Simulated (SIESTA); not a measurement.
**Short convergence ladders for a (001) slab of Mg (cut from a parent of space group no. 194; 4 atoms in the cell)**

```xyz
4
Lattice="3.2004 0.0000 0.0000 -1.6002 2.7716 0.0000 0.0000 0.0000 21.7916" Properties=species:S:1:pos:R:3 pbc="T T T"
Mg     1.6002     0.9239     9.5972
Mg     0.0000     1.8477     7.0000
Mg     1.6002     0.9239    14.7916
Mg     0.0000     1.8477    12.1944
```

Base method: SIESTA with LDA PW92, numerical atomic orbitals TZP, PseudoDojo LDA standard norm-conserving potentials (rewritten from UPF to PSML).

Base settings: XC.functional = LDA; XC.authors = PW92; potentials = PseudoDojo LDA standard; PAO.BasisSize = TZP; PAO.EnergyShift = 0.01 Ry; MeshCutoff = 300 Ry; kgrid.MonkhorstPack = 11 11 1; OccupationFunction = FD; ElectronicTemperature = 0.1 eV; MaxSCFIterations = 150.

**The vacuum**

The mesh stays at the base's, so the ladder's end is converged at best in this setting alone.

Only quantities that move along the ladder and can be compared are tabulated; forces are left out, as grid noise moves with the cell.

```csv
vacuum between outermost atoms (Å),free energy less the last step's (meV/atom)
3.0,-157.98
4.0,-75.88
5.0,-37.05
6.0,-6.03
7.0,-0.03
8.0,0.00
10.0,-0.01
12.0,0.00
14.0,0.00
17.0,0.01
20.0,-0.01
25.0,0.00
30.0,0.00
```

Smallest vacuum between outermost atoms (Å) that holds the free energy within 2 meV/atom of the last step, with all finer ones: 7.0; the step before is off by 6.0 meV/atom.

**The depth of the slab**

On a (001) slab of Mg (cut from a parent of space group no. 194; 2 atoms in the cell), and deeper slabs.

Surface energy = (E_slab − N e_bulk)/2A, with e_bulk from the bulk crystal on its finest mesh (3439 k-points); errors per atom of slab and bulk, whose meshes differ, grow with N.

The mesh stays at the base's, so the ladder's end is converged at best in this setting alone.

Only quantities that move along the ladder and can be compared are tabulated; forces are left out, as grid noise moves with the cell.

| atoms | unrelaxed surface energy (J/m²) |
|---|---|
| 2 | 0.862 |
| 4 | 0.841 |
| 6 | 0.804 |
| 8 | 0.807 |
| 10 | 0.801 |
| 12 | 0.790 |

Smallest size that holds the unrelaxed surface energy within 0.02 J/m²: not settled: the last two steps still differ by 0.012 J/m², over half the tolerance, so the ladder does not show it.

On the base run: the starting cell has typed, rounded lattice constants, without a prior relaxation at this level. The slab is cut from that crystal, and its faces are unrelaxed. Its lattice was rescaled by up to half a per cent. Values carry the incompleteness of an atom-centred basis.

Left out of this page: 1 run of the series outside the window shown, repeating another row's setting, or not comparable.
